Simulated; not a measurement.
We consider ScCl₃ (R-3, No. 148), described by PBE (plane waves, PAW).

Run with plane-wave cutoff 500 eV, scalar-relativistic PAW data made under PBE.

Computed at the level's own relaxed cell.

Q: Estimate the volume per atom, lattice parameter a and c axis length that the calculation returns.

A: 
- volume per atom = 30.92 Å³/atom
- lattice parameter a = 6.489 Å
- c axis length = 20.348 Å

Note: the cell comes from a level without a dispersion term, which matters for the spacing of layers, chains or molecules; the volume lies 18 % above that of the published cell; the cell has widely spaced layers and the level no dispersion term, so their spacing and the moduli can rest on weak binding.

The computed numbers hold no vibrational or temperature effects.
